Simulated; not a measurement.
Starting structure for As on a Hf site (surface) in a 2x1 cell of the 1x1 (100) surface of monoclinic HfO2 (cut with top plane 2 O).

Host crystal: monoclinic HfO2, with a band gap (PBE, scalar-relativistic without spin-orbit coupling).

```yaml
crystal:
  lattice:
    - [10.42402, 0.00000, 0.00000]
    - [0.00000, 5.35246, 0.00000]
    - [0.00000, 0.00000, 28.50000]
  atoms:
    - { symbol: O, position: [0.09314, 0.86339, 0.33630] }
    - { symbol: O, position: [0.59314, 0.86339, 0.33630] }
    - { symbol: O, position: [0.15686, 0.36339, 0.33630] }
    - { symbol: O, position: [0.65686, 0.36339, 0.33630] }
    - { symbol: Hf, position: [0.03646, 0.16028, 0.37287] }
    - { symbol: Hf, position: [0.53646, 0.16028, 0.37287] }
    - { symbol: Hf, position: [0.21354, 0.66028, 0.37287] }
    - { symbol: Hf, position: [0.71354, 0.66028, 0.37287] }
    - { symbol: O, position: [0.36947, 0.90072, 0.39944] }
    - { symbol: O, position: [0.86947, 0.90072, 0.39944] }
    - { symbol: O, position: [0.38053, 0.40072, 0.39944] }
    - { symbol: O, position: [0.88053, 0.40072, 0.39944] }
    - { symbol: O, position: [0.12160, 0.43921, 0.42373] }
    - { symbol: O, position: [0.62160, 0.43921, 0.42373] }
    - { symbol: O, position: [0.12840, 0.93921, 0.42373] }
    - { symbol: O, position: [0.62840, 0.93921, 0.42373] }
    - { symbol: Hf, position: [0.27678, 0.17504, 0.45058] }
    - { symbol: Hf, position: [0.77678, 0.17504, 0.45058] }
    - { symbol: Hf, position: [0.47322, 0.67504, 0.45058] }
    - { symbol: Hf, position: [0.97322, 0.67504, 0.45058] }
    - { symbol: O, position: [0.33351, 0.50181, 0.48738] }
    - { symbol: O, position: [0.83351, 0.50181, 0.48738] }
    - { symbol: O, position: [0.41649, 0.00181, 0.48738] }
    - { symbol: O, position: [0.91649, 0.00181, 0.48738] }
    - { symbol: O, position: [0.08351, 0.67450, 0.51262] }
    - { symbol: O, position: [0.58351, 0.67450, 0.51262] }
    - { symbol: O, position: [0.16649, 0.17450, 0.51262] }
    - { symbol: O, position: [0.66649, 0.17450, 0.51262] }
    - { symbol: Hf, position: [0.02678, 0.00128, 0.54942] }
    - { symbol: Hf, position: [0.52678, 0.00128, 0.54942] }
    - { symbol: Hf, position: [0.22322, 0.50128, 0.54942] }
    - { symbol: Hf, position: [0.72322, 0.50128, 0.54942] }
    - { symbol: O, position: [0.37160, 0.73711, 0.57627] }
    - { symbol: O, position: [0.87160, 0.73711, 0.57627] }
    - { symbol: O, position: [0.37840, 0.23711, 0.57627] }
    - { symbol: O, position: [0.87840, 0.23711, 0.57627] }
    - { symbol: O, position: [0.11947, 0.27559, 0.60056] }
    - { symbol: O, position: [0.61947, 0.27559, 0.60056] }
    - { symbol: O, position: [0.13053, 0.77559, 0.60056] }
    - { symbol: O, position: [0.63053, 0.77559, 0.60056] }
    - { symbol: As, position: [0.28646, 0.01603, 0.62713] }
    - { symbol: Hf, position: [0.78646, 0.01603, 0.62713] }
    - { symbol: Hf, position: [0.46354, 0.51603, 0.62713] }
    - { symbol: Hf, position: [0.96354, 0.51603, 0.62713] }
    - { symbol: O, position: [0.34314, 0.31293, 0.66370] }
    - { symbol: O, position: [0.84314, 0.31293, 0.66370] }
    - { symbol: O, position: [0.40686, 0.81293, 0.66370] }
    - { symbol: O, position: [0.90686, 0.81293, 0.66370] }
```

Computed with PBE (plane waves to 420 eV, PAW).

Slab: 48 atoms, 9.3 Å thick at the start (thin: gaps and levels are the slab's own); k 2x4x1, smearing 0.01 eV, dipole-corrected; 4 atoms held, the rest relaxed; no symmetry held; spin-polarised, no spin-orbit, no U. Held atoms (counted from 1): 1, 2, 3, 4.

### Question
Which atoms move most when this structure relaxes, how far, and what energy is gained?

### Answer
the energy falls by 1.06 eV. The run ends with a moment of 1.0 μB a cell. Moves over a fifth of the largest (Å, atoms counted from 1):

```csv
atom,Δx,Δy,Δz
As41,0.18,0.38,0.45
O45,0.15,0.23,0.25
O35,-0.08,-0.13,0.30
O47,0.11,0.29,-0.05
O33,0.13,-0.20,-0.09
Hf43,0.11,0.14,-0.06
O39,-0.05,-0.08,-0.10
```

Path of the relaxation:

```json
[
 {"step": "1", "E − E_final (eV)": "1.062", "largest force component (eV/Å)": "2.073"},
 {"step": "2", "E − E_final (eV)": "0.819", "largest force component (eV/Å)": "1.465"},
 {"step": "4", "E − E_final (eV)": "0.219", "largest force component (eV/Å)": "0.594"},
 {"step": "5", "E − E_final (eV)": "0.080", "largest force component (eV/Å)": "0.597"},
 {"step": "8", "E − E_final (eV)": "0.006", "largest force component (eV/Å)": "0.135"},
 {"step": "9", "E − E_final (eV)": "0.003", "largest force component (eV/Å)": "0.079"},
 {"step": "11", "E − E_final (eV)": "0.001", "largest force component (eV/Å)": "0.054"},
 {"step": "12", "E − E_final (eV)": "0.000", "largest force component (eV/Å)": "0.024"}
]
```
